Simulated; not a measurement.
Step 2 of the relaxation of Sn on the Mg site in rock-salt MgO, charge +2: positions (Å) and forces (eV/Å). These are PBE, PAW (plane waves to 420 eV) values and carry that method's errors. 2×2×2 shifted k-points, no spin polarisation. The relaxation began from host sites, with small random moves.

```
64
Lattice="8.5072 0.0000 0.0000 0.0000 8.5072 0.0000 0.0000 0.0000 8.5072" Properties=species:S:1:pos:R:3:forces:R:3 pbc="T T T"
Sn    -0.0024    -0.0062     0.0037    0.0765    0.0937   -0.1390
Mg     0.0020     2.1475     2.1316    0.0448    0.4816    0.6710
Mg     2.1645     0.0063     2.1530    0.3239   -0.0242    0.4085
Mg     2.1730     2.1516    -0.0374    0.3068    0.4290    0.3597
O      0.0146     0.0068     2.0770   -0.0968   -0.1255    0.0226
O      0.0012     2.0746     0.0227    0.0099   -0.1063   -0.2146
O      2.1035     0.0272     0.0172   -0.2966   -0.2447   -0.1179
O      2.1253     2.1263     2.1389   -0.1540   -0.2187   -0.3474
Mg     0.0009    -0.0039     4.2803   -0.0501    0.0453   -0.2757
Mg     0.0252     2.1017     6.3572   -0.3286    0.9295   -0.4902
Mg     2.1605    -0.0052     6.3380    0.5171   -0.0396   -0.1810
Mg     2.1313     2.1293     4.2482    0.0443    0.1257    0.0594
O      0.0359     0.0056     6.4047   -0.2666   -0.1597    0.4279
O      0.0024     2.1066     4.2475   -0.0322   -0.1562   -0.0112
O      2.1201    -0.0050     4.2764   -0.1705   -0.0455   -0.3368
O      2.0865     2.1134     6.4025    0.2527   -0.1265   -0.0347
Mg    -0.0009     4.2470    -0.0154    0.0022   -0.0036    0.0432
Mg     0.0193     6.3340     2.1570   -0.1533   -0.2451    0.3685
Mg     2.1297     4.2626     2.1331    0.0717   -0.2446    0.0585
Mg     2.1860     6.3116    -0.0007    0.1494   -0.0322   -0.0409
O      0.0064     4.2664     2.1053   -0.1033   -0.1824   -0.1522
O     -0.0176     6.4450     0.0061    0.1465   -0.1877   -0.1156
O      2.1150     4.2493    -0.0016   -0.1300   -0.0837   -0.0223
O      2.1025     6.3627     2.1009    0.0970    0.4167   -0.0154
Mg     0.0040     4.2468     4.2566   -0.0449   -0.0619    0.0225
Mg     0.0087     6.3733     6.3382   -0.0996   -0.6126   -0.2933
Mg     2.1283     4.2513     6.3671    0.0577    0.0120   -0.0670
Mg     2.1345     6.3668     4.2351    0.0833   -0.0452    0.2103
O      0.0035     4.2443     6.3974   -0.0046    0.0982    0.1245
O      0.0085     6.3926     4.2459   -0.0080    0.1627    0.0776
O      2.1167     4.2553     4.2497    0.0071    0.0079    0.0615
O      2.1251     6.3918     6.4150   -0.1794    0.0901   -0.0537
Mg     4.2557    -0.0079    -0.0052   -0.0807    0.0440    0.0726
Mg     4.2255     2.1297     2.1306    0.2579    0.0658    0.1157
Mg     6.3509    -0.0462     2.1623   -0.3839    0.4638    0.3913
Mg     6.3411     2.1431     0.0342   -0.3126    0.4858   -0.3181
O      4.2629    -0.0105     2.1178   -0.1660    0.0103   -0.1537
O      4.2682     2.1160    -0.0012   -0.2127   -0.1736   -0.0284
O      6.3865    -0.0049    -0.0348    0.5822   -0.0417    0.3052
O      6.3899     2.1076     2.0852    0.1265   -0.1676    0.2479
Mg     4.2520    -0.0031     4.2502    0.0582    0.0105    0.0474
Mg     4.2713     2.1296     6.3716   -0.0933    0.1569   -0.0718
Mg     6.3075     0.0378     6.3727   -0.0731   -0.4117   -0.6382
Mg     6.3778     2.1305     4.2485   -0.0171    0.0221   -0.0172
O      4.2499     0.0077     6.3892   -0.0858   -0.0513    0.1891
O      4.2559     2.1184     4.2623    0.0019   -0.0544   -0.0616
O      6.3946    -0.0105     4.2604    0.1467    0.0762   -0.0243
O      6.4051     2.0920     6.4033    0.0770    0.1257    0.0638
Mg     4.2575     4.2412    -0.0011    0.0411    0.0203   -0.0183
Mg     4.2447     6.3696     2.1387    0.0780   -0.0889    0.0283
Mg     6.3758     4.2420     2.1287   -0.0401    0.0411    0.1035
Mg     6.3450     6.3390     0.0207   -0.3620   -0.3143   -0.2426
O      4.2562     4.2494     2.1238    0.0098    0.0716   -0.0822
O      4.2559     6.3910     0.0042    0.0220    0.0719    0.0200
O      6.3990     4.2510     0.0019    0.1108    0.0304    0.0215
O      6.3993     6.4145     2.1127    0.0723   -0.2123   -0.0768
Mg     4.2588     4.2549     4.2559   -0.0275   -0.0636    0.0007
Mg     4.2656     6.3707     6.3774   -0.0759   -0.0722   -0.1205
Mg     6.3863     4.2701     6.3793   -0.0511   -0.2363   -0.0949
Mg     6.3741     6.3736     4.2473   -0.0346   -0.0575    0.1224
O      4.2512     4.2468     6.3786    0.0319   -0.0108    0.1405
O      4.2527     6.3826     4.2553   -0.0462    0.0521   -0.0841
O      6.3866     4.2520     4.2517    0.0885   -0.0193   -0.0557
O      6.3781     6.3793     6.3828    0.2850    0.2813    0.2116
```

The cell's energy here lies 0.29 eV above the relaxed end, reached after 5 steps.
